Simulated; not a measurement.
```
CELL_PARAMETERS angstrom
      4.71039     0.00000     0.00000
      0.00000     6.65201     0.00000
      0.00000     0.00000    31.28975
ATOMIC_POSITIONS crystal
  Sn 0.00000 0.98114 0.99842
  Sn 0.50000 0.23227 0.99825
  Sn 0.50000 0.46794 0.07487
  Sn 0.00000 0.71947 0.07330
  Sn 0.00000 0.97137 0.14886
  Sn 0.50000 0.22217 0.15024
  Sn 0.50000 0.47264 0.22492
  Sn 0.00000 0.72344 0.22492
  Sn 0.00000 0.97137 0.30098
  Sn 0.50000 0.22217 0.29961
  Sn 0.50000 0.46794 0.37497
  Sn 0.00000 0.71947 0.37654
  Sn 0.00000 0.98114 0.45142
  Sn 0.50000 0.23227 0.45160
  Hg 0.50000 0.51444 0.51642
  Se 0.00000 0.76894 0.52308
  Hg 0.00000 0.04911 0.59277
  Se 0.50000 0.27181 0.59034
  Hg 0.50000 0.53498 0.65791
  Se 0.00000 0.76809 0.65688
  Hg 0.00000 0.03322 0.72492
  Se 0.50000 0.26723 0.72492
  Hg 0.50000 0.53498 0.79194
  Se 0.00000 0.76809 0.79297
  Hg 0.00000 0.04911 0.85708
  Se 0.50000 0.27181 0.85951
  Hg 0.50000 0.51444 0.93343
  Se 0.00000 0.76894 0.92676
```

These are PBE (plane waves to 420 eV, PAW) values and carry that method's errors. Spin–orbit coupling is left out; with elements this heavy it can move edges by tenths of an eV. Its k-point mesh 7×5×1, Fermi–Dirac width 0.01 eV.

Question: This cell holds two materials in layers. Name them, and give its gap.

Answer: A (110) superlattice of 7 layers of Sn and 7 of HgSe (Sn in the diamond structure, HgSe in zinc blende), in-plane lattice that of Sn; the cell holds Sn14Hg7Se7; the substrate's cell, relaxed on its own mesh, departs from cubic by 0.1 %.
The strain of bulk HgSe held on this lattice, in plane and along the normal comes out as +6.41 and +6.26 %, then -4.85 % and the PBE gap of the superlattice over the mesh and listed points off it is 0.06 eV. The mesh alone gives 0.11 eV, so this is an upper bound: a finer search of the zone could lower the gap or close it.
